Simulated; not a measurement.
Response to strain in CaTiO3

Base system: CaTiO$_{3}$ in the cubic perovskite structure (space group Pm-3m, No. 221; a model cell).

```yaml
crystal:
  lattice:
    - [3.88239, 0.00000, 0.00000]
    - [0.00000, 3.88239, 0.00000]
    - [0.00000, 0.00000, 3.88239]
  atoms:
    - { symbol: Ca, position: [0.00000, 0.00000, 0.00000] }
    - { symbol: Ti, position: [0.50000, 0.50000, 0.50000] }
    - { symbol: O, position: [0.00000, 0.50000, 0.50000] }
    - { symbol: O, position: [0.50000, 0.50000, 0.00000] }
    - { symbol: O, position: [0.50000, 0.00000, 0.50000] }
```

Cartesian axes are those of the cell as printed.

Strains are applied to the cell and any free atomic positions relax; under biaxial strain the out-of-plane vector relaxes too; under stress the whole cell relaxes.

Levels (PAW, earlier PAW set): PBE (420 eV, no SOC); PBEsol (420 eV, no spin-orbit coupling).

The base cell above is that of PBE; each level relaxes its own structures.

```csv
case,"smallest direct gap, PBE","smallest direct gap, PBEsol"
"biaxial strain −0.79 %, plane normal [001], relaxed out of plane",2.35 eV,2.33 eV
isotropic strain +1.42 %,2.28 eV,2.28 eV
uniaxial strain ε_xx = +0.82 %,2.33 eV,2.31 eV
uniaxial strain ε_xx = +2.07 %,2.30 eV,2.29 eV
uniaxial strain ε_zz = −1.11 %,2.34 eV,2.31 eV
"strain tensor (xx, yy, zz, yz, xz, xy) = (−0.40, −0.79, +0.31, −0.01, −0.30, +0.53) %",2.30 eV,2.28 eV
"uniaxial stress, 5 GPa tension along x",2.31 eV,2.30 eV
"uniaxial stress, 1 GPa compression along x",2.34 eV,2.32 eV
```

The two levels differ by at most about 0.02 eV. Near ties aside, they put the cases in the same order.

Beyond what the load breaks, stability against distortions was not tested. All final runs are without spin polarisation. Many cubic perovskites are stable only at high temperature; tilts and polar distortions were not tested.
